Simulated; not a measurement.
Base system: Ba in the bcc (W type) structure (space group Im-3m, No. 229; a = 5.069 Å).

The other end (x = 1) is Ca in the bcc (W type) structure (space group Im-3m, No. 229; a model cell): 43.32 Å³/atom, gap zero; this end may not be an ambient phase.

Computed with r2SCAN, no spin-orbit coupling.

Base values:

The volume per atom is 65.11 Å³ and the band gap comes out as zero.

Now apply this change: a fraction x = 0.333 of the Ba sites is given to Ca, ordered in a cell of 3 atoms (starting symmetry I4/mmm) and fully relaxed.

Starting cell:

```
CELL_PARAMETERS angstrom
      0.00000    -4.87275     0.00000
      0.00000     0.00000    -4.87275
      7.30912     2.43637     2.43637
ATOMIC_POSITIONS crystal
  Ba 0.00000 0.00000 0.00000
  Ba 0.33333 0.33333 0.66667
  Ca 0.66667 0.66667 0.33333
```

### Question
What happens to the volume per atom, mixing energy and band gap?

### Answer
The volume per atom shrinks by 7.45 Å³ to 57.66 Å³; the mixing energy amounts to +0.03 eV/atom (to 0.01 eV only: unlike meshes or grids); the band gap is still zero.

These are small ordered cells, not random alloys; other orderings at the same x differ. Stability against distortions was not tested. This is not the structure that Ca has at room temperature and ambient pressure.
